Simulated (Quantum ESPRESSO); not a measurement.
## σxx against uniaxial strain in zinc-blende BN (space group 216): C11 (Quantum ESPRESSO, PBEsol)

```
CELL_PARAMETERS angstrom
      0.00000     1.80384     1.80384
      1.77678     0.00000     1.80384
      1.77678     1.80384     0.00000
ATOMIC_POSITIONS crystal
  B  0.00000 0.00000 0.00000
  N  0.75000 0.75000 0.75000
```

Method: PBEsol, GBRV 1.5 ultrasoft (PBESOL) pseudopotentials (plane waves; Quantum ESPRESSO). Settings: ecutwfc = 52 Ry; ecutrho = 260 Ry; occupations = smearing; smearing = fermi-dirac; degauss = 0.000734986 Ry; potentials = {B: b_pbesol_v1.4.uspp.F.UPF, N: n_pbesol_v1.2.uspp.F.UPF}; K_POINTS = automatic 18 18 18 0 0 0; conv_thr = 1e-10 Ry. The cell above is the first row's. The rows stretch one cube axis (x) by the strain ε and hold the other two. Stress is positive in tension. In all rows fractional positions and the k mesh are held.

```csv
ε (%),σxx (GPa)
-1.5,-11.72
-1.0,-7.66
-0.5,-3.64
0.0,0.34
0.5,4.27
1.0,8.16
1.5,12.01
2.0,?
```

Fit σxx of the 7 rows that show it with a parabola. Least squares gives σxx = 0.337 + 7.9100·ε - 0.0857·ε². Residuals (row less fit): 0.001, -0.001, -0.001, 0.003, -0.001, -0.001, 0.001; standard error 0.002 (degrees of freedom: 4). The slope at ε = 0, 7.9100 GPa per cent, gives C11 ≈ 100 × 7.9100 = 791 GPa, for the static lattice.

**Question.** Predict the withheld σxx at ε = 2.0 from the fit, and compare with the calculation.

**Answer.** σxx = 0.337 + 7.9100 × 2.0 - 0.0857 × 2.0² = 15.814 GPa. The calculation gives 15.81 GPa, which the fit meets to the printed digits. The row lies outside the fitted rows, so this is an extrapolation.

Carrying the step between the two nearest rows on in a straight line would have given 15.86, off by 0.05; series whose last step already gives the withheld value aren't shown. The reference cell has the volume at which an earlier scan in this program and functional put its minimum by a fit. The runs keep the symmetry of the cell, so they don't test it for distortions. The unstrained cell stands at a pressure of -0.34 GPa, and the constants belong to that pressure. By symmetry this strain leaves no force on the atoms; the largest in the rows is 0.000 eV/Å. Cutoffs and mesh are single choices, not tested for convergence of this quantity. Series with a scatter that would blur these digits, or in which a gap closes, are not shown. Strain series were run only where this level's volume lies within 10 % of a first guess from the measured size.
